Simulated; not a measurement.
Starting structure for a slab of composition InSe (8 atoms a cell, 14.5 Å from the lowest to the highest atom), a constructed model, named by its composition alone, at the in-plane lattice given.

```
CELL_PARAMETERS angstrom
      4.21753     0.00000     0.00000
     -2.10876     3.65249     0.00000
      0.00000     0.00000    32.00000
ATOMIC_POSITIONS crystal
  In 0.66667 0.33333 0.28950
  In 0.66667 0.33333 0.37944
  Se 0.33333 0.66667 0.25000
  Se 0.33333 0.66667 0.41895
  In 0.66667 0.33333 0.57408
  In 0.66667 0.33333 0.66401
  Se 0.33333 0.66667 0.53457
  Se 0.33333 0.66667 0.70352
```

Computed with PBE with D3(BJ) dispersion (plane waves to 420 eV, PAW).

Set-up: 8 atoms; mesh 6x6x1; 0.025 eV smearing; dipole correction on; all atoms relaxed; held to the start's symmetry, so lower structures may exist; no spin, no spin-orbit, no U.

Q: Which atoms move most when this structure relaxes, how far, and what energy is gained?

A: the energy falls by 0.085 eV. Moves over a fifth of the largest (Å, atoms counted from 1):

| atom | Δx | Δy | Δz |
|---|---|---|---|
| Se3 | 0.00 | 0.00 | 0.19 |
| Se8 | 0.00 | 0.00 | -0.19 |
| In1 | 0.00 | 0.00 | 0.12 |
| In6 | 0.00 | 0.00 | -0.12 |
| In2 | 0.00 | 0.00 | 0.05 |
| In5 | 0.00 | 0.00 | -0.05 |

Path of the relaxation:

| step | E − E_final (eV) | largest force component (eV/Å) |
|---|---|---|
| 1 | 0.085 | 0.406 |
| 2 | 0.059 | 0.309 |
| 3 | 0.000 | 0.034 |
| 4 | 0.000 | 0.007 |
